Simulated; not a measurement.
**BaZrO3, response to strain**

The parent structure is BaZrO₃ in the cubic perovskite structure (space group Pm-3m, No. 221; a = 4.227 Å). Axes: x, y, z lie along the cube axes.

Strains are applied to the cell and any free atomic positions relax; under biaxial strain the out-of-plane vector relaxes too.

The values are results of PBE, spin-orbit coupling left out, not measurements.

Notes on the quantities. pressure: mean of the normal stresses, compression positive.

```json
[
 {"change": "base", "hole mass": "–", "pressure": "0.01 GPa", "electron mass": "–"},
 {"change": "biaxial strain +0.50 %, plane normal [111], relaxed out of plane", "hole mass": "2.4 mₑ out of plane, 1.0 mₑ in plane (at R)", "pressure": "-0.94 GPa", "electron mass": "0.57 mₑ out of plane, 0.48 mₑ in plane (at Γ)"},
 {"change": "biaxial strain +1.00 %, plane normal [111], relaxed out of plane", "hole mass": "–", "pressure": "-1.87 GPa", "electron mass": "0.57 mₑ out of plane, 0.48 mₑ in plane (at Γ)"},
 {"change": "biaxial strain +1.50 %, plane normal [111], relaxed out of plane", "hole mass": "2.3 mₑ out of plane, 1.1 mₑ in plane (at R)", "pressure": "-2.77 GPa", "electron mass": "0.56 mₑ out of plane, 0.48 mₑ in plane (at Γ)"},
 {"change": "biaxial strain +2.00 %, plane normal [111], relaxed out of plane", "hole mass": "2.3 mₑ out of plane, 1.1 mₑ in plane (at R)", "pressure": "-3.64 GPa", "electron mass": "0.56 mₑ out of plane, 0.48 mₑ in plane (at Γ)"},
 {"change": "biaxial strain +2.50 %, plane normal [111], relaxed out of plane", "hole mass": "2.3 mₑ out of plane, 1.1 mₑ in plane (at R)", "pressure": "-4.50 GPa", "electron mass": "0.55 mₑ out of plane, 0.48 mₑ in plane (at Γ)"}
]
```

The levels and masses belong to the bands next to the band gap. Masses are band curvatures over ±0.01 Å⁻¹ around the edge. No phonon test of stability was made.
